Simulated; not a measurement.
Run on IrO2 (P4_2/mnm, 6 atoms in the cell): zone-centre phonon calculation.

Method of the run: PBE (plane waves, PAW).

```
IrO2
1.0
    4.52250     0.00000     0.00000
    0.00000     4.52250     0.00000
    0.00000     0.00000     3.16575
Ir O
2 4
Cartesian
  0.00000   0.00000   0.00000
  2.26125   2.26125   1.58288
  1.39293   1.39293   0.00000
  3.65418   0.86832   1.58288
  0.86832   3.65418   1.58288
  3.12957   3.12957   0.00000
```

Reference input (self-consistent single point, DFT, PBE, plane waves, default PAW files): basis.ecutwfc = 420 eV; kpoints.mp_grid.grid = 7 7 10; hamiltonian.xc = pbe; hamiltonian.pseudopotentials = {kind: paw} (the program's default PAW files); scf.occupations.method = fermi_dirac; scf.occupations.width = 0.1 eV. This run's input differs from it in these lines:

```diff
@@ -21,6 +21,5 @@
   occupations: { method: fermi_dirac, width: 0.1 }
-output:
-  forces: true
-  eigenvalues: true
-  stress: true
+  convergence: { dr2_threshold: 1.0e-03 eV }
+phonons:
+  method: dfpt
```

Output (repeated stretches shortened):

```
SCF iter   1: F=—  HF=-26135.294706 eV  |F-HF|=—  |Δ(HF+E_count)|=         —  Δρ=3.54e-3  dr2=5.19e-3  ethr=1.77e-3  ⟨swp⟩=5.7  Hψ=19815  notcnv=0
all-band conjugate gradients solve this SCF's bands
preconditioner: auto → LDOS
SCF iter   2: F=—  HF=-26135.297115 eV  |F-HF|=—  |Δ(HF+E_count)|=   2.41e-3  Δρ=1.41e-3  dr2=4.47e-4  ethr=8.94e-6  ⟨swp⟩=2.0  Hψ=9604  notcnv=0
SCF iter   3: F=—  HF=-26135.297123 eV  |F-HF|=—  |Δ(HF+E_count)|=   7.98e-6  Δρ=6.01e-4  dr2=2.58e-4  ethr=7.71e-7  ⟨swp⟩=2.0  Hψ=8558  notcnv=0
SCF iter   4: F=—  HF=-26135.297071 eV  |F-HF|=—  |Δ(HF+E_count)|=   5.18e-5  Δρ=1.52e-4  dr2=5.23e-6  ethr=4.45e-7  ⟨swp⟩=2.7  Hψ=8770  notcnv=0
iter 5 did not close the SCF: its close was put off for the readings that it lacked (scf_convergence_deferred on its scf_iter line)
SCF iter   5: F=-26135.297072 eV  HF=-26135.297073 eV  |F-HF|=1.64e-7  |Δ(HF+E_count)|=   1.81e-6  Δρ=2.40e-5  dr2=2.67e-7  ethr=9.02e-9  ⟨swp⟩=2.4  Hψ=9538  notcnv=0
SCF iter   6: F=-26135.297073 eV  HF=-26135.297073 eV  |F-HF|=2.89e-9  |Δ(HF+E_count)|=   5.69e-9  Δρ=3.57e-6  dr2=4.89e-9  ethr=4.60e-10  ⟨swp⟩=6.6  Hψ=35097  notcnv=0
SCF 1 converged in 6 iterations: F = -26135.297073 eV  dr2 = 4.89e-9
DFPT response loops at Γ: preconditioner auto → Kerker (q_TF=auto, 2.679 Å⁻¹) (partly filled bands, converged f_vac=0.033) …
Free energy (F): -26135.297073 eV
Internal energy: -26135.198501 eV  (E = F + TS)
E sigma→0 (E₀):  -26135.247787 eV
Entropy (-TS):   -0.098572 eV (-16.429 meV/atom)
Fermi energy:    14.228066 eV
--- Phonons (Γ-DFPT): 4 representative perturbations + reference, on 150 of 490 k-points (Σ response iterations 12) ---
  k mesh reduced under 2 symmetry operations, with k and −k counted as one. Each operation leaves every solved displacement unchanged or reverses it
  ASR residual: 1.409e-3 → 0.000e0 eV/Å²; symmetrization residual: 7.235e-8 eV/Å²
  ASR residual per site (eV/Å²): 1.36e-3 1.36e-3 1.41e-3 1.41e-3 1.41e-3 1.41e-3
  Γ frequencies (cm⁻¹): 0.00 0.00 0.00 170.17 176.20 229.27 229.27 362.96 362.96 365.00 545.58 545.58 673.70 692.99 707.86 716.29 720.45 720.45
  non-analytic LO–TO correction: not included (Born effective charges unavailable; polar crystals: no LO–TO splitting at Γ)
```

The run converged in 6 iterations.  The full log also holds: “iter 5 did not close the SCF: its close was put off for the readings that it lacked (scf_convergence_deferred on its scf_iter line)”.

Summary of the result:
Free energy E − TS (on the zero of these files): -26135.2971 eV
Fermi level (on the code's own zero): 14.23 eV
Zone-centre frequencies (cm⁻¹; negative means imaginary): 0, 0, 0, 170, 176, 229, 229, 363, 363, 365, 546, 546, 674, 693, 708, 716, 720, 720

The starting cell has typed, rounded lattice constants, without a prior relaxation at this level. Its lattice was rescaled by up to half a per cent. Spin-orbit coupling is off. Spin polarisation is off.

Cost on one core of a shared machine: roughly 2 min.

Keys are those of the program.
